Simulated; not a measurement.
The reference is Ir in the fcc (Cu type) structure (space group Fm-3m, No. 225; a = 3.844 Å).

The other end (x = 1) is Au in the fcc (Cu type) structure (space group Fm-3m, No. 225): 17.54 Å³/atom, gap zero.

Method: r2SCAN, spin-orbit coupling left out.

Base values:

```
Quantity           Result
---------------  --------
Volume per atom  14.20 Å³
```

One thing is altered: a fraction x = 0.333 of the Ir sites is given to Au, ordered in a cell of 3 atoms (starting symmetry P-3m1) and fully relaxed.

Starting cell:

```
CELL_PARAMETERS angstrom
     -1.97104     0.00000    -1.97104
      1.97104    -1.97104     0.00000
     -3.94208    -3.94208     3.94208
ATOMIC_POSITIONS crystal
  Au 0.00000 0.00000 0.00000
  Ir 0.33333 0.66667 0.66667
  Ir 0.66667 0.33333 0.33333
```

**Question.** What does the calculation give for the volume per atom after the change?

**Answer.** The volume per atom increases by 1.03 Å³ to 15.23 Å³.

**Question.** Predict the new mixing energy.

**Answer.** The mixing energy comes out as +0.23 eV/atom (to 0.01 eV only: unlike meshes or grids).

Each cell is one ordered arrangement of few atoms, which overstates ordering effects compared with a random alloy. Stability against distortions was not tested. All final runs are without spin polarisation.
